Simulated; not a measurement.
Defect: Cl vacancy in LaCl3 (P6_3/m), charge state +1. Calculation: PBE, PAW (plane waves to 420 eV).

Cell of 64 host sites held at the relaxed PBE lattice; the Γ point alone; Fermi-Dirac width 0.01 eV, spin-restricted; finite-size errors left in. No zero-point or tunnelling terms. Spin-orbit coupling is left out. The charge state is imposed; whether it is stable for some Fermi level was not computed. Forms of the defect that were not tried may lie lower.

Barriers: single points on a 2×2×2 k-point mesh shifted by half a step along c at the bands' geometries.

Relaxed starting cell (atoms counted from 1):

```
CELL_PARAMETERS angstrom
     15.19580     0.00000     0.00000
     -7.59790    13.15995     0.00000
      0.00000     0.00000     8.76926
ATOMIC_POSITIONS crystal
  La 0.34424 0.15615 0.37574
  La 0.33506 0.17338 0.87574
  La 0.33334 0.66602 0.37574
  La 0.33360 0.66532 0.87574
  La 0.82737 0.16358 0.37574
  La 0.82502 0.16166 0.87574
  La 0.83537 0.66868 0.37574
  La 0.83406 0.66847 0.87574
  La 0.15433 0.33285 0.11530
  La 0.15434 0.33285 0.63617
  La 0.16665 0.83347 0.12490
  La 0.16665 0.83347 0.62658
  La 0.66924 0.33719 0.12529
  La 0.66924 0.33719 0.62619
  La 0.66555 0.83098 0.12612
  La 0.66556 0.83098 0.62536
  Cl 0.29724 0.34654 0.87574
  Cl 0.30469 0.84827 0.37574
  Cl 0.30295 0.84572 0.87574
  Cl 0.80531 0.34768 0.37574
  Cl 0.80304 0.34726 0.87574
  Cl 0.80333 0.84774 0.37574
  Cl 0.80312 0.84784 0.87574
  Cl 0.20926 0.17328 0.15266
  Cl 0.20926 0.17329 0.59881
  Cl 0.19650 0.65104 0.12682
  Cl 0.19649 0.65104 0.62466
  Cl 0.69184 0.15097 0.12449
  Cl 0.69184 0.15097 0.62699
  Cl 0.69696 0.65303 0.12635
  Cl 0.69696 0.65303 0.62513
  Cl 0.45766 0.30669 0.13509
  Cl 0.45765 0.30669 0.61639
  Cl 0.45458 0.80000 0.12479
  Cl 0.45458 0.80000 0.62668
  Cl 0.95112 0.30268 0.12275
  Cl 0.95112 0.30268 0.62874
  Cl 0.95862 0.80657 0.12581
  Cl 0.95862 0.80656 0.62567
  Cl 0.04559 0.20148 0.37573
  Cl 0.03922 0.19040 0.87574
  Cl 0.04516 0.69746 0.37574
  Cl 0.04504 0.69861 0.87574
  Cl 0.54914 0.19464 0.37574
  Cl 0.54196 0.20127 0.87574
  Cl 0.54114 0.69263 0.37574
  Cl 0.54072 0.69176 0.87574
  Cl 0.15393 0.45194 0.37574
  Cl 0.14417 0.45753 0.87574
  Cl 0.15638 0.95875 0.37574
  Cl 0.15507 0.96570 0.87574
  Cl 0.65488 0.45808 0.37574
  Cl 0.65281 0.45869 0.87574
  Cl 0.64900 0.95382 0.37574
  Cl 0.64885 0.95307 0.87574
  Cl 0.34999 0.04365 0.11688
  Cl 0.34998 0.04365 0.63460
  Cl 0.34210 0.53359 0.12941
  Cl 0.34210 0.53359 0.62207
  Cl 0.84514 0.04332 0.12716
  Cl 0.84514 0.04332 0.62431
  Cl 0.84954 0.54537 0.12484
  Cl 0.84954 0.54537 0.62664
```
Cell charge +1.

End state 1 differs by these moves (Å; atoms that move under 0.08 Å are left out):

```tsv
atom	element	Δx	Δy	Δz
1	La	-0.07	0.13	0.09
2	La	0.20	-0.09	-0.09
9	La	-0.07	0.13	0.09
10	La	0.20	-0.09	-0.09
17	Cl	0.05	-0.27	0.24
24	Cl	0.07	2.01	1.72
25	Cl	0.05	-0.27	0.24
32	Cl	0.01	-0.12	-0.08
33	Cl	0.02	0.03	0.08
37	Cl	0.13	-0.06	-0.03
40	Cl	0.01	-0.12	-0.08
41	Cl	0.02	0.03	0.08
45	Cl	0.13	-0.06	-0.03
48	Cl	-0.10	0.05	0.08
49	Cl	0.09	-0.03	-0.08
50	Cl	-0.04	0.09	-0.03
56	Cl	-0.10	0.05	0.08
57	Cl	0.09	-0.03	-0.08
58	Cl	-0.04	0.09	-0.03
```

Problem. What forward and backward barriers to end state 1 does PBE, PAW give?

Solution. forward 0.27 eV, backward 0.27 eV; at the saddle point atom 24 has neighbours 2 Cl at 3.16, 2 Cl at 3.40; 2 La at 2.77 Å. The program found a first-order saddle point.

End state 2 differs by these moves (Å; atoms that move under 0.08 Å are left out):

| atom | element | Δx | Δy | Δz |
|---|---|---|---|---|
| 1 | La | -0.33 | -0.03 | 0.09 |
| 2 | La | -0.06 | -0.26 | -0.09 |
| 6 | La | 0.09 | 0.06 | -0.01 |
| 9 | La | 0.19 | 0.00 | 0.09 |
| 10 | La | 0.21 | 0.00 | -0.09 |
| 11 | La | 0.00 | -0.09 | 0.01 |
| 12 | La | 0.02 | -0.12 | -0.01 |
| 13 | La | 0.23 | 0.08 | 0.00 |
| 14 | La | -0.10 | -0.04 | 0.00 |
| 17 | Cl | 0.21 | -0.07 | 0.03 |
| 21 | Cl | 0.03 | 0.03 | -0.08 |
| 24 | Cl | 0.04 | -0.26 | -0.24 |
| 25 | Cl | -0.12 | -0.39 | 0.24 |
| 29 | Cl | -0.07 | 0.04 | -0.01 |
| 32 | Cl | -2.53 | 0.46 | 2.08 |
| 33 | Cl | -0.03 | -0.13 | 0.08 |
| 37 | Cl | 0.09 | -0.01 | -0.03 |
| 40 | Cl | 0.04 | -0.08 | -0.01 |
| 41 | Cl | 0.05 | 0.07 | 0.01 |
| 42 | Cl | -0.02 | -0.08 | 0.01 |
| 43 | Cl | -0.01 | -0.10 | -0.01 |
| 44 | Cl | -0.31 | 0.18 | -0.24 |
| 45 | Cl | -0.15 | 0.10 | 0.24 |
| 49 | Cl | 0.18 | -0.05 | -0.01 |
| 50 | Cl | -0.06 | -0.11 | 0.03 |
| 51 | Cl | 0.01 | -0.20 | -0.03 |
| 52 | Cl | -0.06 | -0.02 | -0.08 |
| 53 | Cl | -0.02 | -0.02 | 0.08 |
| 56 | Cl | -0.10 | 0.02 | 0.08 |
| 57 | Cl | 0.02 | -0.07 | -0.08 |
| 58 | Cl | 0.04 | 0.09 | -0.03 |
| 59 | Cl | 0.05 | 0.08 | 0.03 |
| 63 | Cl | -0.11 | -0.05 | -0.01 |

Problem. What is the computed forward and backward barriers to end state 2 (PBE, PAW)?

Solution. forward 0.50 eV, backward 0.50 eV; at the saddle point atom 32 has neighbours Cl at 3.24, Cl at 3.47; La at 2.71 Å. The program found a first-order saddle point.

End state 3 differs by these moves (Å; atoms that move under 0.08 Å are left out):

```csv
atom,element,Δx,Δy,Δz
1,La,-0.26,0.15,0.00
2,La,0.00,-0.08,0.00
3,La,-0.01,0.10,0.00
4,La,-0.03,0.14,0.00
5,La,-0.18,-0.09,0.00
6,La,0.17,0.05,0.00
9,La,0.27,0.18,0.00
10,La,0.27,0.18,0.00
17,Cl,0.17,0.13,0.00
19,Cl,-0.03,0.08,0.00
21,Cl,0.13,-0.02,0.00
24,Cl,-0.16,-0.19,-0.20
25,Cl,-0.16,-0.19,0.20
32,Cl,-0.03,-0.03,-0.07
33,Cl,-0.03,-0.03,0.07
34,Cl,0.00,0.12,0.00
35,Cl,0.00,0.12,0.00
36,Cl,0.28,-0.15,0.26
37,Cl,0.28,-0.15,-0.26
40,Cl,2.73,1.91,0.00
41,Cl,0.06,0.17,0.00
44,Cl,-0.09,0.02,0.00
49,Cl,0.08,0.05,0.00
55,Cl,0.12,0.08,0.00
56,Cl,-0.09,0.03,0.07
57,Cl,-0.09,0.03,-0.07
58,Cl,0.02,0.21,-0.06
59,Cl,0.02,0.21,0.06
60,Cl,0.06,0.00,0.07
61,Cl,0.06,0.00,-0.07
```

Problem. Estimate the forward and backward barriers to end state 3 that PBE, PAW returns for this input.

Solution. forward 0.54 eV, backward 0.54 eV; at the saddle point atom 40 has neighbours 2 Cl at 2.97, Cl at 3.28; 2 La at 2.77, La at 3.32 Å. The program found a first-order saddle point.
